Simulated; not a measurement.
Partial pair distribution functions of a relaxed model of amorphous W24O72, broadened by 0.06 Å; density 6.46 g/cm³. All values below come from PBE, scalar-relativistic without spin-orbit coupling (plane waves to 420 eV, PAW).

The cell was made by melting and quenching with the CHGNet potential and then relaxed with DFT. O atoms were pushed apart under 1.9 Å during the dynamics, to hinder bonds among them. The hot cell started wider than the set density and was brought back towards it in steps. It is the lowest in DFT energy of 4 quenches. It is a model cell: composition and starting density were chosen by hand, and all elements were melted together. No dispersion term was used. Its density started from a set value of 6.46 and ended at 6.46 g/cm³. The quench (nominally 150 K/ps over its main leg) was far faster than any real one, so the model tends to hold more defects than a real film. A cell of this size samples the disorder only roughly. The volume was held where the preparation left it and the shape relaxed, at a PBE pressure of 1.4 GPa. Stress components on the final sampling reach 2.1 GPa. Cycles of charging lowered its energy after that relaxation.

```json
[
 {"r (Å)": "1.50", "g W-O": "0.01", "g W-W": "0.00", "g O-O": "0.00"},
 {"r (Å)": "1.60", "g W-O": "0.50", "g W-W": "0.00", "g O-O": "0.00"},
 {"r (Å)": "1.70", "g W-O": "3.43", "g W-W": "0.00", "g O-O": "0.00"},
 {"r (Å)": "1.80", "g W-O": "6.34", "g W-W": "0.00", "g O-O": "0.00"},
 {"r (Å)": "1.90", "g W-O": "6.45", "g W-W": "0.00", "g O-O": "0.00"},
 {"r (Å)": "2.00", "g W-O": "3.65", "g W-W": "0.00", "g O-O": "0.00"},
 {"r (Å)": "2.10", "g W-O": "1.82", "g W-W": "0.00", "g O-O": "0.00"},
 {"r (Å)": "2.20", "g W-O": "0.95", "g W-W": "0.00", "g O-O": "0.00"},
 {"r (Å)": "2.30", "g W-O": "0.55", "g W-W": "0.00", "g O-O": "0.04"},
 {"r (Å)": "2.40", "g W-O": "0.29", "g W-W": "0.00", "g O-O": "0.36"},
 {"r (Å)": "2.50", "g W-O": "0.19", "g W-W": "0.00", "g O-O": "1.20"},
 {"r (Å)": "2.60", "g W-O": "0.05", "g W-W": "0.00", "g O-O": "2.72"},
 {"r (Å)": "2.70", "g W-O": "0.00", "g W-W": "0.00", "g O-O": "3.87"},
 {"r (Å)": "2.80", "g W-O": "0.00", "g W-W": "0.00", "g O-O": "3.24"},
 {"r (Å)": "2.90", "g W-O": "0.00", "g W-W": "0.12", "g O-O": "1.91"},
 {"r (Å)": "3.00", "g W-O": "0.01", "g W-W": "1.02", "g O-O": "1.34"},
 {"r (Å)": "3.10", "g W-O": "0.07", "g W-W": "0.83", "g O-O": "0.93"},
 {"r (Å)": "3.20", "g W-O": "0.20", "g W-W": "0.15", "g O-O": "0.83"},
 {"r (Å)": "3.30", "g W-O": "0.28", "g W-W": "0.02", "g O-O": "0.60"},
 {"r (Å)": "3.40", "g W-O": "0.38", "g W-W": "0.21", "g O-O": "0.48"},
 {"r (Å)": "3.50", "g W-O": "0.69", "g W-W": "0.80", "g O-O": "0.57"},
 {"r (Å)": "3.60", "g W-O": "0.97", "g W-W": "2.36", "g O-O": "0.63"},
 {"r (Å)": "3.70", "g W-O": "1.03", "g W-W": "4.27", "g O-O": "0.86"},
 {"r (Å)": "3.80", "g W-O": "1.12", "g W-W": "3.68", "g O-O": "0.91"},
 {"r (Å)": "3.90", "g W-O": "1.22", "g W-W": "1.63", "g O-O": "0.98"},
 {"r (Å)": "4.00", "g W-O": "1.41", "g W-W": "0.93", "g O-O": "0.77"},
 {"r (Å)": "4.10", "g W-O": "1.61", "g W-W": "0.58", "g O-O": "0.80"},
 {"r (Å)": "4.20", "g W-O": "1.69", "g W-W": "0.64", "g O-O": "0.83"},
 {"r (Å)": "4.30", "g W-O": "1.79", "g W-W": "0.24", "g O-O": "0.67"},
 {"r (Å)": "4.40", "g W-O": "1.75", "g W-W": "0.45", "g O-O": "0.79"},
 {"r (Å)": "4.50", "g W-O": "1.58", "g W-W": "0.51", "g O-O": "0.81"},
 {"r (Å)": "4.60", "g W-O": "1.30", "g W-W": "0.64", "g O-O": "0.67"},
 {"r (Å)": "4.70", "g W-O": "0.97", "g W-W": "1.02", "g O-O": "0.73"},
 {"r (Å)": "4.80", "g W-O": "0.98", "g W-W": "1.09", "g O-O": "0.89"},
 {"r (Å)": "4.90", "g W-O": "0.93", "g W-W": "1.26", "g O-O": "1.16"},
 {"r (Å)": "5.00", "g W-O": "0.71", "g W-W": "1.46", "g O-O": "1.22"},
 {"r (Å)": "5.10", "g W-O": "0.63", "g W-W": "1.20", "g O-O": "1.33"},
 {"r (Å)": "5.20", "g W-O": "0.55", "g W-W": "1.39", "g O-O": "1.33"},
 {"r (Å)": "5.30", "g W-O": "0.66", "g W-W": "0.98", "g O-O": "1.28"},
 {"r (Å)": "5.40", "g W-O": "0.86", "g W-W": "1.11", "g O-O": "1.34"},
 {"r (Å)": "5.50", "g W-O": "0.90", "g W-W": "0.77", "g O-O": "1.24"}
]
```

Within 2.62 Å each W has 5.58 O neighbours on average.
